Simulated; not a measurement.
Fe2P (P-62m, No. 189), treated with rVV10 (PAW).

Numerical settings: plane-wave cutoff 520 eV, 12×12×16 k mesh (along the axes of the cell as run), Fermi–Dirac smearing 0.05 eV, spin-polarised with parallel moments, scalar-relativistic PAW data made under PBE.

Shape and atoms are relaxed at each volume.

Pressure at four volumes; x = ln(V/11.249 Å³). One pressure is withheld.

```
V (Å³/atom)        x  P (GPa)
-----------  -------  -------
10.799       -0.0408        ?
11.024       -0.0202     4.27
11.249        0.0000     0.00
11.699        0.0392    -7.41
```

Task: Pass a parabola P(x) through the three rows shown, estimate the bulk modulus and its pressure derivative near zero pressure, and predict the withheld pressure.

Result: Slopes between the rows: (0.00 − (4.27))/(0.0000 − (-0.0202)) = -211.39 and (-7.41 − (0.00))/(0.0392 − (0.0000)) = -189.03 GPa. Their difference over the span 0.0594 is c = 22.36/0.0594 = 376.4 GPa, so P(x) = 4.27 + (-211.39)(x − (-0.0202)) + 376.4 (x − (-0.0202))(x − (0.0000)). At the middle row B = −dP/dx = −[-211.39 + 376.4 × 0.0202] = 203.8 GPa, and B′ = dB/dP = 2c/B = 3.7. At x = -0.0408 the parabola gives 8.94 GPa; the run gives 8.88 GPa. The Birch–Murnaghan fit to the energies at all volumes has B0 = 203 GPa and B′ = 3.6.

Note: the magnetic order was assumed, not searched for or taken from measurement; the bulk modulus comes from volumes at which shape and atoms were relaxed.

The program is a quantum-chemistry and plane-wave code.
